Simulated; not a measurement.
Results of r²SCAN (PAW) for NiAs-type NiAs.

Total energies, extrapolated to zero smearing (they compare only within this program, potentials and cutoff):

Magnetic elements are taken in their magnetic phases.

```json
[
 {"system": "NiAs-type NiAs, relaxed", "energy (eV/atom)": "-5355.2288"},
 {"system": "fcc Ni", "energy (eV/atom)": "-5845.2914"},
 {"system": "rhombohedral A7 As", "energy (eV/atom)": "-4864.5840"}
]
```

### Question
Work out the formation enthalpy per atom.

### Answer
ΔH_f ≈ ΔE = -5355.2288 − [1 × (-5845.2914) + 1 × (-4864.5840)]/2 = -0.291 eV/atom (0 K, no vibrations). The reference value is -0.373 eV/atom (measured, 298 K, copied from a table, unchecked, not corrected to a static lattice; as tabulated in Wang et al. (2021), doi:10.1038/s41598-021-94550-5), a difference of +0.082 eV/atom.

The PAW data were made under PBE.

Note: an element that serves as reference relaxed to a cell well above its measured volume.

The program is an electronic-structure code.
